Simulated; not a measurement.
CdS (Fm-3m, No. 225, 2 atoms in the cell; start mp-370; high-pressure phase), treated with PBEsol (PAW).

Settings: plane-wave cutoff 520 eV, 10×10×10 k mesh, Fermi–Dirac smearing 0.01 eV, scalar-relativistic PAW data made under PBE.

Cell (relaxed at this level):

```cif
data_CdS
_chemical_formula_sum 'Cd1 S1'
_space_group_name_H-M_alt 'P 1'
_space_group_IT_number 1
_cell_length_a 3.81629
_cell_length_b 3.81629
_cell_length_c 3.81629
_cell_angle_alpha 60.000
_cell_angle_beta 60.000
_cell_angle_gamma 60.000
loop_
_space_group_symop_operation_xyz
  'x, y, z'
loop_
_atom_site_label
_atom_site_type_symbol
_atom_site_fract_x
_atom_site_fract_y
_atom_site_fract_z
_atom_site_occupancy
Cd1 Cd 0.00000 0.00000 0.00000 1
S1 S 0.50000 0.50000 0.50000 1
```

Give the computed band gap and bulk modulus.


- band gap: 0.13 eV (on the SCF k mesh)
- bulk modulus: 84.3 GPa

Note: the relaxation could not lower the start's symmetry, so the cell can be a saddle point above a distorted one; the bulk modulus is −V dP/dV from two relaxed cells at ±2 % in volume.

Spin–orbit coupling is not included.

Computed values are for the static lattice.

Computing time: about 14 core-seconds (a rough figure).

A start named mp-… is a Materials Project structure, which need not be a measured phase.
